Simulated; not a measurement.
Structure of molten La36O54 (periodic cell): The frame is taken from the liquid, at a set temperature of 2900 K (mean kinetic temperature of the stretch 2936 K), run with the CHGNet potential and a short-range wall. O atoms were pushed apart under 1.9 Å during the dynamics, to hinder bonds among them. The volume is set by the preparation, not predicted. It is a model cell: composition and starting density were chosen by hand, and all elements were melted together. The stretch lasted under a few ps.

```
CELL_PARAMETERS angstrom
     11.85833     0.00000     0.00000
      0.00000    11.85833     0.00000
      0.00000     0.00000    11.85833
ATOMIC_POSITIONS crystal
  La 0.65678 0.24104 0.79448
  La 0.30316 0.24981 0.01784
  La 0.88561 0.70726 0.92092
  La 0.61691 0.84506 0.69836
  La 0.86188 0.56867 0.56971
  La 0.90648 0.92602 0.69304
  La 0.13909 0.06444 0.50347
  La 0.07817 0.12806 0.19238
  La 0.13985 0.53180 0.07922
  La 0.84423 0.00670 0.00725
  La 0.61634 0.55318 0.81498
  La 0.55603 0.75388 0.38873
  La 0.65963 0.79908 0.03297
  La 0.19347 0.89960 0.97069
  La 0.07959 0.42190 0.72745
  La 0.52059 0.07780 0.19130
  La 0.79733 0.59165 0.26907
  La 0.02793 0.41500 0.31740
  La 0.09510 0.11288 0.81963
  La 0.61718 0.40961 0.43173
  La 0.87364 0.19898 0.59185
  La 0.91852 0.34701 0.99767
  La 0.00945 0.78248 0.25027
  La 0.31510 0.30741 0.32079
  La 0.37926 0.25341 0.69931
  La 0.44952 0.56041 0.19264
  La 0.34792 0.91897 0.70142
  La 0.78105 0.23413 0.28861
  La 0.35920 0.67437 0.91205
  La 0.49971 0.02023 0.90071
  La 0.09782 0.70954 0.54119
  La 0.34651 0.54867 0.54561
  La 0.27657 0.86663 0.29551
  La 0.81865 0.93997 0.35917
  La 0.53208 0.13458 0.52659
  La 0.62536 0.38890 0.06667
  O  0.52180 0.57910 0.64132
  O  0.68254 0.22085 0.12907
  O  0.15187 0.97942 0.69629
  O  0.53208 0.85857 0.55052
  O  0.04264 0.54770 0.50114
  O  0.47182 0.91557 0.30928
  O  0.36608 0.82902 0.04469
  O  0.87439 0.99705 0.19281
  O  0.56686 0.31729 0.62953
  O  0.95072 0.14820 0.02851
  O  0.14181 0.84533 0.43467
  O  0.43083 0.35985 0.10923
  O  0.75518 0.36458 0.88743
  O  0.98142 0.51536 0.18954
  O  0.71519 0.71249 0.82914
  O  0.29466 0.38555 0.64882
  O  0.86042 0.78276 0.09714
  O  0.84481 0.74789 0.41561
  O  0.18751 0.32681 0.14845
  O  0.19233 0.72580 0.95233
  O  0.62942 0.51808 0.29771
  O  0.37401 0.68820 0.34961
  O  0.42765 0.83071 0.84788
  O  0.50741 0.28614 0.35142
  O  0.19040 0.06782 0.06091
  O  0.16473 0.21863 0.38216
  O  0.14459 0.33190 0.88363
  O  0.37633 0.15925 0.19781
  O  0.12601 0.94088 0.25507
  O  0.62673 0.99124 0.05618
  O  0.97393 0.89758 0.86587
  O  0.50513 0.21885 0.88359
  O  0.07071 0.22701 0.65168
  O  0.97942 0.64911 0.68285
  O  0.32460 0.14704 0.52175
  O  0.85691 0.12302 0.75693
  O  0.78774 0.48479 0.08850
  O  0.67267 0.04234 0.83923
  O  0.96448 0.99585 0.48463
  O  0.32133 0.04061 0.84767
  O  0.89445 0.37430 0.70483
  O  0.65496 0.77838 0.21039
  O  0.21908 0.67561 0.68612
  O  0.38935 0.45958 0.39068
  O  0.69943 0.57874 0.48728
  O  0.54973 0.60254 0.96581
  O  0.70076 0.13419 0.45374
  O  0.97760 0.53797 0.93540
  O  0.15090 0.70010 0.21541
  O  0.32757 0.53719 0.05345
  O  0.76239 0.89268 0.58528
  O  0.94864 0.27965 0.20748
  O  0.86114 0.37158 0.42725
  O  0.50289 0.02571 0.70617
```

Computed with PBE, scalar-relativistic without spin-orbit coupling (plane waves to 420 eV, PAW). Sampling: the zone centre alone; Fermi-Dirac width 0.1 eV; no spin polarisation.

Task: What static pressure (without the ions' kinetic part) does the frame have on this sampling and cutoff?

Result: 3.47 GPa

Task: Give the forces on the atoms.

Result: 
```tsv
atom	Fx	Fy	Fz
La1	3.24	-1.77	-1.28
La2	0.09	0.45	0.81
La3	3.85	-2.38	-0.96
La4	1.09	0.52	0.27
La5	-0.63	-1.58	0.56
La6	0.30	0.07	-1.52
La7	1.36	0.62	-0.03
La8	0.06	0.00	0.47
La9	0.39	1.32	-1.92
La10	-1.36	0.66	-0.94
La11	0.89	-1.65	-3.52
La12	-0.46	0.86	0.46
La13	-2.27	0.13	1.73
La14	1.50	0.16	0.57
La15	-0.74	0.61	-0.44
La16	2.06	-1.28	1.89
La17	-0.48	1.25	-0.70
La18	1.72	-2.70	4.32
La19	-0.30	1.25	-0.61
La20	-0.78	-0.74	4.59
La21	1.09	2.53	0.68
La22	-0.54	1.55	-0.14
La23	-0.71	1.32	0.39
La24	0.89	-2.04	-0.90
La25	-0.34	-1.67	0.50
La26	-1.83	0.28	0.64
La27	-2.42	-0.98	-2.18
La28	0.71	-0.25	-0.41
La29	-0.38	-0.91	-0.31
La30	0.75	-0.12	2.56
La31	1.21	1.44	3.06
La32	0.88	1.53	1.80
La33	4.01	-2.28	-0.35
La34	-0.82	-1.26	3.00
La35	-0.80	-1.37	-1.15
La36	-0.33	-0.72	-0.69
O37	-0.93	0.23	1.17
O38	0.36	0.29	0.65
O39	-0.83	0.44	-0.20
O40	-1.75	-0.30	-1.43
O41	0.04	-3.27	-2.53
O42	0.51	0.97	0.31
O43	-0.32	0.48	1.00
O44	0.45	0.90	1.35
O45	-0.69	-1.45	-0.11
O46	0.74	0.38	-1.56
O47	1.12	1.34	-0.17
O48	1.47	0.68	0.37
O49	-1.24	0.63	1.55
O50	-0.84	2.27	-0.69
O51	0.38	0.44	0.15
O52	-1.53	2.36	-0.38
O53	0.14	-0.47	-0.79
O54	1.25	0.01	-2.21
O55	-0.84	0.79	0.29
O56	-2.51	-1.86	0.27
O57	-0.84	1.20	-4.56
O58	1.13	-0.29	-0.05
O59	1.88	0.95	-2.45
O60	1.42	-2.42	0.30
O61	0.21	1.24	-1.30
O62	-2.63	-0.45	-0.73
O63	0.10	-1.25	0.28
O64	-2.82	0.17	-0.94
O65	-3.04	1.75	-1.89
O66	0.71	-1.64	0.09
O67	-0.51	0.15	1.60
O68	-2.08	1.32	0.99
O69	0.16	-1.54	0.36
O70	-1.46	1.54	1.69
O71	1.86	-0.45	1.28
O72	1.60	-0.80	-0.69
O73	-1.01	-0.01	1.15
O74	1.18	-0.79	0.06
O75	-1.77	1.18	0.23
O76	-2.70	1.42	-0.16
O77	0.19	0.13	-1.27
O78	0.11	-1.44	0.69
O79	1.92	-0.40	-1.11
O80	0.56	1.64	-0.11
O81	-0.44	0.35	-0.74
O82	-0.20	0.35	2.53
O83	1.65	-0.11	-0.96
O84	0.69	-0.16	0.33
O85	0.91	-1.18	-0.68
O86	-0.46	0.64	0.61
O87	0.23	0.17	0.64
O88	-1.28	0.03	0.41
O89	-1.07	-0.21	-1.20
O90	-0.05	1.23	-1.69
```
(forces in eV/Å)
